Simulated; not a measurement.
This input is the reference run, Rh in the fcc (Cu type) structure (space group Fm-3m, No. 225), computed with PBE, spin-orbit coupling left out:

Input:
```yaml
crystal:
  lattice:
    - [0, 1.9150316919, 1.9150316919]
    - [1.9150316919, 0, 1.9150316919]
    - [1.9150316919, 1.9150316919, 0]
  atoms:
    - { symbol: Rh, position: [0, 0, 0] }
basis: { ecutwfc: 420, ecutrho_ratio: 4, xc_grid: 2, fft_grid_basis: typed }
kpoints: { mp_grid: { grid: [21, 21, 21] } }
hamiltonian:
  xc: pbe
  dispersion: none
  pseudopotentials: { kind: paw }
scf: { occupations: { method: fermi_dirac, width: 0.05 }, convergence: { dr2_threshold: 0.0000000001 } }
output: { forces: true, stress: true }
checkpoint: { write: state.ck, write_every: 1000 }
```

Problem. Write the input for this change: a free-standing slab of 2 layers (2 atoms, 1 a layer) is cut normal to [111], with 15 Å of vacuum and the in-plane cell held at bulk.

Solution. 
Input:
```yaml
crystal:
  lattice:
    - [2.7082637911, 0, 0]
    - [1.3541318955, 2.3454252432, 0]
    - [0, 0, 17.2112881257]
  atoms:
    - { symbol: Rh, position: [0.3333333333, -0.1666666667, 0.4357605279] }
    - { symbol: Rh, position: [1, -0.5, 0.5642394721] }
basis: { ecutwfc: 420, ecutrho_ratio: 4, xc_grid: 2, fft_grid_basis: typed }
kpoints: { mp_grid: { grid: [20, 20, 1] } }
hamiltonian:
  xc: pbe
  dispersion: none
  pseudopotentials: { kind: paw }
scf: { occupations: { method: fermi_dirac, width: 0.05 }, convergence: { dr2_threshold: 0.0000000002 } }
relax: { f_tol: 0.01, max_steps: 50 }
output: { forces: true, stress: true }
checkpoint: { write: state.ck, write_every: 1000 }
```
This is the input that was run; other choices of cell and start would serve too.

Stability against distortions was not tested. The final runs are not spin-polarised.
